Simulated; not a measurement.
A 95-atom cell of O vacancy (broken-bond start) in monoclinic ZrO2, charge 0, off equilibrium (a step of a relaxation). These are PBE, PAW (plane waves to 420 eV) values and carry that method's errors. 2×2×2 shifted k-points, no spin polarisation. The relaxation began from the geometry relaxed at the charge before, with small random moves. Other starts of this defect can end lower.

```
95
Lattice="10.379 0.000 -0.006 0.000 10.484 0.000 -1.801 0.000 10.606" Properties=species:S:1:pos:R:3 pbc="T T T"
Zr     1.250     0.235     1.142
Zr     0.832     2.394     3.789
Zr     3.518     2.855     1.521
Zr     3.046     5.016     4.194
O      0.011     1.647     1.944
O      1.480     3.932     5.190
O      1.873     3.911     2.526
O      2.429     1.299     2.769
O      2.838     1.356     0.115
O      4.272     3.541     3.430
O      4.737     4.333     0.775
Zr     0.330     0.206     6.401
Zr    -0.084     2.400     9.059
Zr     2.602     2.878     6.847
Zr     2.157     5.027     9.485
O     -1.323     0.947     9.838
O     -0.874     1.729     7.130
O      0.570     3.899    10.461
O      1.014     3.977     7.813
O      1.488     1.276     8.052
O      1.849     1.373     5.399
O      3.381     3.547     8.738
O      3.839     4.340     6.101
Zr     1.247     5.468     1.120
Zr     0.796     7.640     3.767
Zr     3.498     8.106     1.520
Zr     3.039    10.266     4.158
O     -0.421     6.152     4.505
O      0.017     6.936     1.864
O      1.465     9.139     5.166
O      1.904     9.181     2.520
O      2.379     6.516     2.772
O      2.828     6.582     0.123
O      4.254     8.772     3.431
O      4.736     9.576     0.771
Zr     0.360     5.500     6.411
Zr    -0.095     7.643     9.061
Zr     2.614     8.107     6.835
Zr     2.152    10.264     9.486
O     -1.319     6.155     9.820
O     -0.875     6.960     7.161
O      0.572     9.140    10.457
O      1.012     9.225     7.804
O      1.489     6.522     8.075
O      1.947     6.608     5.426
O      3.388     8.793     8.734
O      3.801     9.612     6.072
Zr     6.445     0.238     1.096
Zr     5.985     2.394     3.760
Zr     8.670     2.838     1.555
Zr     8.245     5.005     4.193
O      4.717     0.939     4.501
O      5.235     1.723     1.838
O      6.634     3.901     5.157
O      7.112     3.968     2.498
O      7.574     1.276     2.781
O      8.026     1.349     0.119
O      9.449     3.476     3.481
O      9.924     4.276     0.806
Zr     5.537     0.254     6.400
Zr     5.092     2.404     9.063
Zr     7.817     2.869     6.823
Zr     7.344     5.012     9.490
O      3.866     0.920     9.803
O      4.299     1.714     7.149
O      5.757     3.909    10.472
O      6.218     3.982     7.827
O      6.666     1.299     8.076
O      7.092     1.365     5.422
O      8.574     3.535     8.728
O      9.004     4.381     6.111
Zr     6.442     5.487     1.097
Zr     5.979     7.633     3.753
Zr     8.703     8.101     1.534
Zr     8.226    10.264     4.188
O      4.756     6.161     4.510
O      5.205     6.954     1.851
O      6.658     9.142     5.157
O      7.118     9.225     2.527
O      7.562     6.511     2.771
O      8.031     6.599     0.115
O      9.489     8.839     3.423
O      9.934     9.550     0.759
Zr     5.556     5.483     6.407
Zr     5.093     7.648     9.055
Zr     7.785     8.107     6.824
Zr     7.355    10.263     9.479
O      3.869     6.169     9.798
O      4.325     6.966     7.149
O      5.773     9.145    10.469
O      6.213     9.231     7.817
O      6.681     6.523     8.081
O      7.134     6.591     5.409
O      8.579     8.801     8.716
O      8.985     9.608     6.074
```

### Question
Which atoms (counted from 1) feel the largest forces, and how much energy is released by the end of this relaxation?

### Answer

| atom | Fx | Fy | Fz | size (eV/Å) |
|---|---|---|---|---|
| O7 | 0.39 | 0.57 | -0.17 | 0.71 |
| O43 | 0.17 | -0.49 | 0.26 | 0.58 |
| Zr12 | 0.08 | 0.41 | 0.17 | 0.45 |
Relaxation lowers the energy by 0.18 eV.
